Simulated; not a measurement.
Be_Si in 4H silicon carbide: one set of geometries, relaxed with PBE, evaluated (PAW, plane waves to 420 eV, 500 eV under r2SCAN) with PBE, r2SCAN.

Details: 256-site cell; 2×2×1 shifted k-points; start: the Si(h) site; charged states image-corrected; not converged in cell size; flagged in the runs: a doubtful potential alignment, a host whose relaxation on this sampling wasn't shown to rest.

| quantity | PBE | r2SCAN |
|---|---|---|
| host gap (eV) | 2.22 | 2.59 |
| ε(0/−1) above the VBM (eV) | 0.19 | not settled |
| ε(−1/−2) above the VBM (eV) | 0.66 | 0.77 |
| largest moment on one atom at charge −1 (μB) | 0.21 | 0.27 |

PBE narrows the gap by 0.37 eV against r2SCAN, the highest level run, and puts the level shown 0.11 eV lower above the valence-band maximum (from the rounded values).

The program is a first-principles code.
